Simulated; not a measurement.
CdI2 (P6₃mc, No. 186; start mp-28248; the 4H polytype, a measured phase): properties by level of theory

| level (code) | lattice parameter a (Å) | lattice parameter c (Å) |
|---|---|---|
| LDA | 4.164 | 13.308 |
| PBE | 4.330 | 15.497 |
| PBEsol | 4.221 | 13.950 |
| PBE-D3(BJ) | 4.242 | 13.657 |

Caveats: the relaxation could not lower the start's symmetry, so the cell can be a saddle point above a distorted one (LDA, PBE, PBEsol, PBE-D3(BJ)). The program's density-functional and Hartree–Fock values are scalar-relativistic unless marked +SOC, with PAW data made under PBE.

The computed numbers hold no vibrational or temperature effects.

A start named mp-… is a Materials Project structure.

The program is an electronic-structure code.
